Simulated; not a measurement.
**monolayer 1H WSe2: the defect Au on the Se site**

Computed with PBE, PAW (plane waves to 420 eV). Details: 48-site cell; 3×3×1 Γ-centred k-points; start: the Se site; no spin–orbit coupling; finite-size errors of tenths of an eV.

Neighbours after relaxation, in Å: of the Au atom: W 2.72, W 2.73, W 2.76.

```json
[
 {"charge": "0", "moment (μB)": "1.0", "largest move off a lattice site (Å)": "0.22"}
]
```

All states together cost very roughly 5 core-hours.
